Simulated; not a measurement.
```yaml
crystal:
  lattice:
    - [3.22978, 0.00000, 0.00000]
    - [1.61489, 2.79708, 0.00000]
    - [1.61489, -0.93236, 2.62156]
  atoms:
    - { symbol: Ga, position: [0.00053, 0.99973, 0.99920] }
    - { symbol: N, position: [0.49947, 0.25027, 0.75080] }
```

No spin polarisation.

Method: PBE/PAW, without spin-orbit coupling. Γ-centred 12×12×12 mesh, Fermi–Dirac width 0.05 eV.

### Question
Predict the gap character.

### Answer
Direct at Γ.

### Question
What is the computed pressure (mean of the normal stresses, compression positive)?

### Answer
-1.12 GPa.

### Question
What valence-band top at Γ (three highest levels, from the VBM) does the calculation give?

### Answer
0.00, -0.04, -0.04 eV.

### Question
Predict the band gap.

### Answer
1.47 eV.

The cells carry an imposed strain or load. Stability against distortions was not tested. The cell was made from GaN in the zinc blende structure (space group F-43m, No. 216) by this change: biaxial strain +0.42 %, plane normal [111], relaxed out of plane. This is not the structure that GaN has at room temperature and ambient pressure.
